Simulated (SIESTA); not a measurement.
Input and output of a self-consistent single point for a (001) slab of LaB6 (cut from a parent of space group no. 221; 14 atoms in the cell) (SIESTA).

Computed with VDW KBM, numerical atomic orbitals DZP, PseudoDojo PBE standard norm-conserving potentials (rewritten from UPF to PSML) run with SIESTA.

```
LaB6
1.0
    4.10153     0.00000     0.00000
    0.00000     4.10153     0.00000
    0.00000     0.00000    21.05900
La B
2 12
Direct
  0.00000   0.00000   0.43100
  0.00000   0.00000   0.62819
  0.80012   0.50000   0.33240
  0.19988   0.50000   0.33240
  0.50000   0.80012   0.33240
  0.50000   0.19988   0.33240
  0.50000   0.50000   0.39158
  0.50000   0.50000   0.47041
  0.80012   0.50000   0.52959
  0.19988   0.50000   0.52959
  0.50000   0.80012   0.52959
  0.50000   0.19988   0.52959
  0.50000   0.50000   0.58877
  0.50000   0.50000   0.66760
```

Reference input (self-consistent single point, DFT, GGA PBE, numerical atomic orbitals DZP, PseudoDojo PBE standard norm-conserving potentials (rewritten from UPF to PSML)): XC.functional = GGA; XC.authors = PBE; potentials = PseudoDojo PBE standard; PAO.BasisSize = DZP; PAO.EnergyShift = 0.01 Ry; MeshCutoff = 350 Ry; kgrid.MonkhorstPack = 8 8 1; OccupationFunction = FD; ElectronicTemperature = 50 meV; MaxSCFIterations = 150; SCF.Mixer.Method = Broyden; SCF.Mixer.Weight = 0.1. This run's input differs from it in these lines:

```diff
@@ -34,4 +34,4 @@
 
-XC.functional                GGA
-XC.authors                   PBE
+XC.functional                VDW
+XC.authors                   KBM
 PAO.BasisSize                DZP
```

The program printed (abridged):

```
        iscf     Eharris(eV)        E_KS(eV)     FreeEng(eV)     dDmax    Ef(eV) dHmax(eV)
   scf:    1    -2721.033869    -2837.368717    -2837.404431  1.860127 -6.442731 30.130144
   scf:    2    -2405.801642    -2752.369145    -2752.385472  0.539316 -6.247566 59.068676
   scf:    3    -2899.312913    -2869.964304    -2870.016864  0.381748 -6.369087 10.090825
   scf:    4    -2764.768832    -2842.988373    -2843.047363  0.228120 -5.740946 28.666979
   scf:    5    -2707.435120    -2782.717659    -2782.775203  0.255924 -5.625497 47.981813
   [... 10 lines left out ...]
   scf:   16    -2876.097215    -2876.097313    -2876.126226  0.000901 -5.717146  0.003168
   scf:   17    -2876.097329    -2876.097321    -2876.126227  0.000078 -5.717379  0.001918
   scf:   18    -2876.097326    -2876.097324    -2876.126227  0.000043 -5.717429  0.001138
   scf:   19    -2876.097326    -2876.097325    -2876.126228  0.000051 -5.717479  0.000692
SCF Convergence by DM+H criterion
max |DM_out - DM_in|         :     0.0000510689
max |H_out - H_in|      (eV) :     0.0006921609
SCF cycle converged after 19 iterations

Using DM_out to compute the final energy and forces

siesta: E_KS(eV) =            -2876.0973

siesta: E_KS - E_eggbox =     -2876.0973

siesta: Atomic forces (eV/Ang):
     1    0.000000    0.000000   -1.470182
     2    0.000000    0.000000    0.424441
     3    0.721867   -0.000000    0.073360
     4   -0.721867   -0.000000    0.073360
     5   -0.000000    0.721867    0.073360
     6   -0.000000   -0.721867    0.073360
     7   -0.000000   -0.000000   -0.129415
     8    0.000000    0.000000   -0.250029
     9    0.262889    0.000000   -0.123741
    10   -0.262889    0.000000   -0.123741
    11    0.000000    0.262890   -0.123741
   [... lines left out ...]
siesta: FreeEng =     -2876.126228
   [... lines left out ...]

siesta: Cell volume =        354.266564 Ang**3

siesta: Pressure (static):
siesta:                Solid            Molecule  Units
siesta:           0.00017022          0.00005963  Ry/Bohr**3
siesta:           0.01562887          0.00547484  eV/Ang**3
siesta:          25.04020914          8.77165578  kBar

siesta: Electric dipole (a.u.)  =    0.000000    0.000000    0.065618
siesta: Electric dipole (Debye) =    0.000000    0.000000    0.166784
```

The run converged in 19 iterations. Against the reference run the largest force goes from 1.492 to 1.470 eV/Å. The full log also holds: “xc_check: WARNING: Pseudopotential generated with GGA PBE functional”.

The starting cell comes from a database of computed structures (which also holds hypothetical and non-ambient phases and stackings), without a prior relaxation at this level. The slab is cut from that crystal through its B6 octahedra, so its two faces differ: one ends in a plane of four B atoms per cell, the other in a single B atom split from its octahedron. Both are unrelaxed. Its lattice was rescaled in the plane by a random factor within 2.5 % of one. Spin polarisation is off, though cut faces can carry moments; the slab shows no gap. Values carry the incompleteness of an atom-centred basis. Forces in this geometry exceed 1 eV/Å.

Cost on one core of a shared machine: roughly 3 min.
